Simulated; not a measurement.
# From total energies to the order of phases: HfO2 with two Ga and one O vacancy

Cells of 16 cation and 32 anion sites of HfO2, atoms and cell relaxed at PBE from the phase named, static lattice at 0 K. Energies are per cation site over the monoclinic cell of the same make-up. Metal guests replace cations. Two guests sit on neighbouring sites. A vacancy empties an O site next to the guests. Where both kinds of O site were run, the lower is taken. These are ordered model cells; other placings weren't searched. The polar orthorhombic start left its phase on relaxing and isn't shown. A relaxation keeps the symmetry of its start, so cells that end above P1 had no distortion open that lowers it, and may be saddles; none was kicked.

Plane-wave PAW runs of the program, PBE at 420 eV, r2SCAN at 500 eV on the PBE geometry, without spin–orbit coupling or a Hubbard term. No spin polarisation.

| phase | total energy of the cell, PBE (eV) | volume (Å³) | highest filled to lowest empty level, PBE (eV) | space group at the end |
|---|---|---|---|---|
| monoclinic | -245331.659 | 567.5 | 3.87 | P1 |
| antipolar orthorhombic | -245330.387 | 537.6 | 3.98 | P1 |
| tetragonal | -245329.455 | 555.3 | 3.84 | Cmm2 |

Question: Give each phase's energy per cation site against the monoclinic cell, and name the lowest of the phases shown.

Answer: 
- antipolar orthorhombic: (-245330.387 − (-245331.659)) eV / 16 = +80 meV
- tetragonal: (-245329.455 − (-245331.659)) eV / 16 = +138 meV

The monoclinic cell is the lowest of those shown, at 0 K; surfaces, strain and heat, which films add, aren't in these numbers. On the same geometries r2SCAN gives +53 meV (antipolar orthorhombic), +130 meV (tetragonal).
